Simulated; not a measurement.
The parent structure is KF in the rock salt structure (space group Fm-3m, No. 225).

```
CELL_PARAMETERS angstrom
      0.00000     2.71037     2.71037
      2.71037     0.00000     2.71037
      2.71037     2.71037     0.00000
ATOMIC_POSITIONS crystal
  K  0.00000 0.00000 0.00000
  F  0.50000 0.50000 0.50000
```

Cartesian axes are those of the cell as printed.

All numbers come from PBE, without spin-orbit coupling.

Strains are applied to the cell and any free atomic positions relax; under biaxial strain the out-of-plane vector relaxes too.

One change was made to it. Results:

The volume per atom increases by 0.29 Å³, from 19.91 Å³ to 20.20 Å³; the valence-band top at Γ (three highest levels, from the VBM) changes from 0.00, 0.00, 0.00 eV to 0.00, -0.02, -0.02 eV; the band gap shrinks by 0.09 eV, from 5.96 eV to 5.87 eV.

Question: Name the change that was made.
(A) biaxial strain +0.42 %, plane normal [111], relaxed out of plane
(B) biaxial strain −1.67 %, plane normal [111], relaxed out of plane
(C) biaxial strain +1.25 %, plane normal [111], relaxed out of plane

Answer: C, biaxial strain +1.25 %, plane normal [111], relaxed out of plane. For comparison, the band gap in the other runs: biaxial strain −1.67 %, plane normal [111], relaxed out of plane gives 6.05 eV; biaxial strain +0.42 %, plane normal [111], relaxed out of plane gives 5.93 eV.

No phonon test of stability was made.
